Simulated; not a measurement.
Consider this model of liquid or glassy (it is in mid-quench) Si₈Al₂₂O₄₉. The frame is taken from the quench, at a set temperature of 2465 K (mean kinetic temperature of the ramp that ends there 2552 K), run with the CHGNet potential and a short-range wall. O atoms were pushed apart under 1.9 Å during the dynamics, to hinder bonds among them. The volume is set by the preparation, not predicted. It is a model cell: composition and starting density were chosen by hand, and all elements were melted together. The stretch lasted under a few ps.

```
Al22O49Si8
1.0
    9.86060     0.00000     0.00000
    0.00000     9.86060     0.00000
    0.00000     0.00000     9.86060
Si Al O
8 22 49
Direct
  0.33312   0.66197   0.64998
  0.76363   0.49979   0.89759
  0.23676   0.44493   0.77843
  0.30751   0.17821   0.70517
  0.56791   0.78365   0.64935
  0.05488   0.13147   0.99833
  0.85612   0.19097   0.37789
  0.36817   0.22213   0.30295
  0.40937   0.90975   0.84509
  0.06714   0.40388   0.29823
  0.33323   0.94319   0.51896
  0.48196   0.51097   0.05664
  0.85815   0.45380   0.56632
  0.20105   0.67267   0.94131
  0.66478   0.03871   0.83047
  0.84988   0.85006   0.47870
  0.91287   0.32863   0.10437
  0.62878   0.81466   0.24454
  0.61219   0.45544   0.33223
  0.30371   0.94081   0.12739
  0.43471   0.20194   0.98909
  0.07533   0.67602   0.43657
  0.97097   0.64765   0.77315
  0.99490   0.94638   0.74085
  0.04208   0.89890   0.22873
  0.82383   0.14886   0.65776
  0.89958   0.78742   0.03132
  0.54684   0.23687   0.51631
  0.26000   0.67995   0.21439
  0.24845   0.42030   0.07421
  0.06067   0.73513   0.09982
  0.05402   0.78259   0.83144
  0.93214   0.96596   0.57392
  0.38504   0.10944   0.43644
  0.48381   0.33503   0.38628
  0.99787   0.18967   0.31392
  0.95023   0.62550   0.59088
  0.70910   0.82502   0.37934
  0.00624   0.83419   0.37135
  0.39387   0.13666   0.15786
  0.83461   0.03182   0.81124
  0.29371   0.58030   0.08387
  0.58061   0.87241   0.82059
  0.96229   0.47504   0.40096
  0.61137   0.54366   0.91979
  0.20499   0.59453   0.34301
  0.49603   0.63005   0.60365
  0.20711   0.30209   0.73497
  0.09643   0.04736   0.86437
  0.05200   0.43681   0.12348
  0.42804   0.29733   0.64689
  0.56281   0.56881   0.21935
  0.90091   0.16805   0.02371
  0.26472   0.78252   0.57103
  0.32422   0.72352   0.81236
  0.25651   0.05397   0.61513
  0.25338   0.53071   0.62276
  0.15352   0.27831   0.98120
  0.12015   0.52873   0.86651
  0.71502   0.11215   0.41506
  0.22415   0.87845   0.28021
  0.82058   0.31039   0.25205
  0.83481   0.67864   0.89132
  0.78957   0.81051   0.15692
  0.75312   0.79196   0.64788
  0.59633   0.13531   0.96610
  0.13426   0.05197   0.13451
  0.37161   0.46683   0.88484
  0.41534   0.34302   0.07501
  0.48500   0.87494   0.56408
  0.30255   0.85183   0.96829
  0.70068   0.49888   0.49106
  0.91177   0.28568   0.55372
  0.65978   0.17555   0.64865
  0.80392   0.41625   0.01994
  0.33563   0.09578   0.82728
  0.22835   0.30456   0.29182
  0.83601   0.47167   0.74882
  0.45879   0.86000   0.19318
```

Computed with PBE, scalar-relativistic without spin-orbit coupling (plane waves to 420 eV, PAW). Sampling: the zone centre alone; Fermi-Dirac width 0.1 eV; no spin polarisation.

What static pressure (without the ions' kinetic part) does the frame have on this sampling and cutoff?

4.33 GPa

Which atoms bear the largest forces, and how large is the r.m.s. force component?

O76 (11.45 eV/Å along [0.47, -0.38, 0.80]), Si5 (11.14 eV/Å along [0.89, -0.43, 0.15]), Al30 (10.01 eV/Å along [-0.54, -0.82, -0.18]), Si4 (9.75 eV/Å along [0.08, 0.64, -0.77]), O39 (6.95 eV/Å along [-0.44, -0.52, 0.74]), Al29 (6.52 eV/Å along [0.02, 0.93, 0.36]), Al25 (6.36 eV/Å along [0.63, 0.45, -0.63]), O71 (6.01 eV/Å along [-0.21, 0.39, 0.89]). The r.m.s. component is 2.56 eV/Å.
